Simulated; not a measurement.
Structure of amorphous Zn$_{12}$As$_{12}$Te$_{36}$ (periodic cell): The frame is taken from the quench, at a set temperature of 300 K (mean kinetic temperature of the stretch 294 K), run with the CHGNet potential and a short-range wall. The volume is set by the preparation, not predicted. It is a model cell: composition and starting density were chosen by hand, and all elements were melted together. Levels lie close to the Fermi energy in this frame, and no moments were tried. The stretch lasted under a few ps.

```yaml
crystal:
  lattice:
    - [12.23157, 0.00000, 0.00000]
    - [0.00000, 12.23157, 0.00000]
    - [0.00000, 0.00000, 12.23157]
  atoms:
    - { symbol: Zn, position: [0.58693, 0.59315, 0.97605] }
    - { symbol: Zn, position: [0.12778, 0.57428, 0.54493] }
    - { symbol: Zn, position: [0.90329, 0.02302, 0.04691] }
    - { symbol: Zn, position: [0.94571, 0.67983, 0.19637] }
    - { symbol: Zn, position: [0.27429, 0.02506, 0.82894] }
    - { symbol: Zn, position: [0.66781, 0.77636, 0.16501] }
    - { symbol: Zn, position: [0.30663, 0.45326, 0.98435] }
    - { symbol: Zn, position: [0.18477, 0.44111, 0.71656] }
    - { symbol: Zn, position: [0.37666, 0.74138, 0.27808] }
    - { symbol: Zn, position: [0.29051, 0.28033, 0.45079] }
    - { symbol: Zn, position: [0.76817, 0.20029, 0.07309] }
    - { symbol: Zn, position: [0.89714, 0.24458, 0.42436] }
    - { symbol: As, position: [0.79631, 0.07114, 0.62352] }
    - { symbol: As, position: [0.61019, 0.04461, 0.89637] }
    - { symbol: As, position: [0.72034, 0.23637, 0.53682] }
    - { symbol: As, position: [0.06614, 0.75366, 0.47970] }
    - { symbol: As, position: [0.65706, 0.48291, 0.70291] }
    - { symbol: As, position: [0.72446, 0.75364, 0.60634] }
    - { symbol: As, position: [0.64788, 0.58156, 0.53235] }
    - { symbol: As, position: [0.59288, 0.80731, 0.75826] }
    - { symbol: As, position: [0.62302, 0.00441, 0.69221] }
    - { symbol: As, position: [0.46323, 0.91714, 0.91578] }
    - { symbol: As, position: [0.82532, 0.61562, 0.70243] }
    - { symbol: As, position: [0.23462, 0.85584, 0.53872] }
    - { symbol: Te, position: [0.36157, 0.34069, 0.64242] }
    - { symbol: Te, position: [0.70672, 0.99136, 0.16695] }
    - { symbol: Te, position: [0.37018, 0.52328, 0.30828] }
    - { symbol: Te, position: [0.77588, 0.68091, 0.31253] }
    - { symbol: Te, position: [0.16081, 0.30774, 0.87797] }
    - { symbol: Te, position: [0.45702, 0.53924, 0.80934] }
    - { symbol: Te, position: [0.99887, 0.28211, 0.04578] }
    - { symbol: Te, position: [0.09626, 0.11582, 0.73637] }
    - { symbol: Te, position: [0.31285, 0.13558, 0.09016] }
    - { symbol: Te, position: [0.95882, 0.10195, 0.25050] }
    - { symbol: Te, position: [0.34230, 0.63312, 0.51348] }
    - { symbol: Te, position: [0.69054, 0.97035, 0.40049] }
    - { symbol: Te, position: [0.10297, 0.78815, 0.26119] }
    - { symbol: Te, position: [0.36269, 0.96092, 0.30636] }
    - { symbol: Te, position: [0.22755, 0.30093, 0.24688] }
    - { symbol: Te, position: [0.45340, 0.73907, 0.06793] }
    - { symbol: Te, position: [0.03458, 0.41017, 0.39061] }
    - { symbol: Te, position: [0.19375, 0.95560, 0.04115] }
    - { symbol: Te, position: [0.98011, 0.82168, 0.96943] }
    - { symbol: Te, position: [0.27249, 0.81463, 0.75164] }
    - { symbol: Te, position: [0.73260, 0.75922, 0.93317] }
    - { symbol: Te, position: [0.50454, 0.38002, 0.01858] }
    - { symbol: Te, position: [0.51997, 0.18738, 0.44694] }
    - { symbol: Te, position: [0.04597, 0.78961, 0.71495] }
    - { symbol: Te, position: [0.83582, 0.13541, 0.87069] }
    - { symbol: Te, position: [0.79182, 0.56260, 0.07375] }
    - { symbol: Te, position: [0.91229, 0.99306, 0.45308] }
    - { symbol: Te, position: [0.43676, 0.16523, 0.81147] }
    - { symbol: Te, position: [0.17562, 0.09449, 0.51465] }
    - { symbol: Te, position: [0.97329, 0.45466, 0.64728] }
    - { symbol: Te, position: [0.56826, 0.40618, 0.33201] }
    - { symbol: Te, position: [0.13699, 0.53130, 0.10230] }
    - { symbol: Te, position: [0.07254, 0.61251, 0.89470] }
    - { symbol: Te, position: [0.70510, 0.32364, 0.88587] }
    - { symbol: Te, position: [0.49660, 0.83037, 0.43771] }
    - { symbol: Te, position: [0.77851, 0.34944, 0.26631] }
```

Method: PBE-D3(BJ), scalar-relativistic without spin-orbit coupling, PAW (unnamed code default set, large-core Te) (plane waves to 420 eV). Sampling: one k-point at (1/4, 1/4, 1/4); Fermi-Dirac width 0.05 eV; no spin polarisation. One k-point is coarse where levels lie close to the Fermi energy, as here: forces can move by some tenths of an eV/Å on a denser mesh.

**Question.** What static pressure (without the ions' kinetic part) does the frame have on this sampling and cutoff?

**Answer.** -0.15 GPa

**Question.** Which atoms bear the largest forces, and how large is the r.m.s. force component?

**Answer.** Te60 (1.62 eV/Å along [0.22, -0.18, -0.96]), Te49 (1.61 eV/Å along [0.87, -0.27, -0.42]), Te51 (1.29 eV/Å along [0.95, -0.26, -0.19]), As21 (1.27 eV/Å along [-0.91, -0.26, 0.31]), Zn11 (1.24 eV/Å along [-0.25, 0.64, 0.73]), Te33 (1.18 eV/Å along [0.62, 0.67, 0.41]), Te37 (1.15 eV/Å along [0.96, 0.26, 0.10]), As22 (1.12 eV/Å along [-0.69, -0.72, 0.00]). The r.m.s. component is 0.46 eV/Å.
